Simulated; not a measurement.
A self-consistent single point of MoW (Cmm2, 2 atoms in the cell) with the unnamed code.

Computed with PBEsol, default PAW files made with PBE (plane waves; the unnamed code).

```yaml
crystal:
  lattice:
    - [1.57139, -2.22313, 0.00000]
    - [1.57139, 2.22313, 0.00000]
    - [0.00000, 0.00000, 4.46416]
  atoms:
    - { symbol: Mo, position: [0.00000, 0.00000, 0.01120] }
    - { symbol: W, position: [0.50000, 0.50000, 0.50000] }
```

Reference input (self-consistent single point, DFT, PBEsol, plane waves, default PAW files made with PBE): basis.ecutwfc = 420 eV; kpoints.mp_grid.grid = 13 13 8; hamiltonian.xc = pbesol; hamiltonian.pseudopotentials = {kind: paw} (the program's default PAW files); scf.occupations.method = fermi_dirac; scf.occupations.width = 0.1 eV. This run's input differs from it in these lines:

Unnamed-code input:
```diff
@@ -12,3 +12,3 @@
 kpoints:
-  mp_grid: { grid: [13, 13, 8] }
+  mp_grid: { grid: [15, 15, 9] }
 hamiltonian:
@@ -17,3 +17,3 @@
 scf:
-  occupations: { method: fermi_dirac, width: 0.1 }
+  occupations: { method: tetrahedron }
 output:
```

The program printed (abridged):

```
SCF iter   1: F=—  HF=-15154.021946 eV  |F-HF|=—  |Δ(HF+E_count)|=         —  Δρ=6.95e-3  dr2=3.39e-2  ethr=1.77e-3  ⟨swp⟩=5.8  Hψ=25656  notcnv=0
all-band conjugate gradients solve this SCF's bands
preconditioner: auto → none
SCF iter   2: F=—  HF=-15154.018778 eV  |F-HF|=—  |Δ(HF+E_count)|=   3.17e-3  Δρ=2.38e-3  dr2=1.13e-3  ethr=1.21e-4  ⟨swp⟩=2.0  Hψ=9354  notcnv=0  defer=13
SCF iter   3: F=—  HF=-15154.018644 eV  |F-HF|=—  |Δ(HF+E_count)|=   1.34e-4  Δρ=1.03e-3  dr2=3.30e-4  ethr=4.04e-6  ⟨swp⟩=2.0  Hψ=9139  notcnv=0  defer=13
   [... lines left out ...]
SCF iter   6: F=—  HF=-15154.018656 eV  |F-HF|=—  |Δ(HF+E_count)|=   3.90e-6  Δρ=2.99e-5  dr2=2.72e-7  ethr=1.78e-8  ⟨swp⟩=2.0  Hψ=9017  notcnv=0  defer=13
SCF iter   7: F=-15154.018656 eV  HF=-15154.018656 eV  |F-HF|=9.46e-11  |Δ(HF+E_count)|=   4.33e-7  Δρ=9.61e-6  dr2=1.52e-8  ethr=3.57e-10  ⟨swp⟩=4.1  Hψ=17898  notcnv=0
the band table was not solved further: it holds the bands as the self-consistency loop left them (on a frozen-density pass, as that pass's own solve left …
SCF 1 converged in 7 iterations: F = -15154.018656 eV  dr2 = 1.52e-8
Stability not checked (fill_not_monotonic)
Free energy (F): -15154.018656 eV
Internal energy: -15154.018661 eV  (E = F + TS)
E sigma→0 (E₀):  -15154.018656 eV
Entropy (-TS):   0.000004 eV (0.002 meV/atom)
Fermi energy:    21.957755 eV
--- Forces (eV/Å), atoms counted from 1 ---
  atom   1  Mo     0.00000000     0.00000000    -0.72092040
  atom   2  W      0.00000000     0.00000000     0.72091447
--- Stress (GPa, compression-positive) ---
       -0.688379       0.000000       0.000000
        0.000000      -0.234379       0.000000
        0.000000       0.000000      -1.776048
  P = ⅓ Tr σ = -0.8996 GPa (-8.996 kbar)
  The stress holds the Pulay correction. Without it, at fixed plane waves, as pw.x and ABINIT print it: P = -0.9447 GPa
```

The run converged in 7 iterations. Against the reference run the free energy goes up by 13.9 meV/atom, the pressure goes from -1.21 to -0.90 GPa and the largest force hardly changes (0.719 to 0.721 eV/Å). The reference's free energy holds a smearing term (-TS) of -17.0 meV/atom, which is almost nil here, so part of the rise comes from the smearing. Not all of it does: the energies extrapolated to zero smearing still differ (-15154.0295 eV for the reference, -15154.0187 eV here), which is left to the k-mesh and the way it is integrated. In a metal, forces and stress under the tetrahedron method need not agree with the energy, so the shift in pressure is no measure of k-mesh convergence either; a smearing scheme is the safer choice for them.

The starting cell comes from a database of computed structures (which also holds hypothetical and non-ambient phases and stackings), without a prior relaxation at this level. Its lattice was rescaled by up to half a per cent. One atom was moved a little off its site on purpose. Spin polarisation is off. The unnamed code's pressure includes its estimate of the finite-basis (Pulay) stress.
